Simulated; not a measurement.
Data:

```yaml
crystal:
  lattice:
    - [2.80605, 0.00000, 0.00000]
    - [1.40303, 2.43011, 0.00000]
    - [1.40303, -0.81004, 2.20721]
  atoms:
    - { symbol: Ir, position: [0.00000, 0.00000, 0.00000] }
```

No spin polarisation.

All numbers come from plane-wave PAW DFT at the PBE level (unnamed code 420 eV), no SOC. Settings: 29×29×29 k-points, 0.1 eV Fermi–Dirac smearing.

Predict the pressure, band gap and space group.


- Pressure (mean of the normal stresses, compression positive) = -10.9 GPa
- Band gap = zero
- Space group = R-3m (No. 166)

The cells carry an imposed strain or load. Stability against distortions was not tested. The final runs are not spin-polarised. The cell was made from Ir in the fcc (Cu type) structure (space group Fm-3m, No. 225) by this change: biaxial strain +2.50 %, plane normal [111], relaxed out of plane.
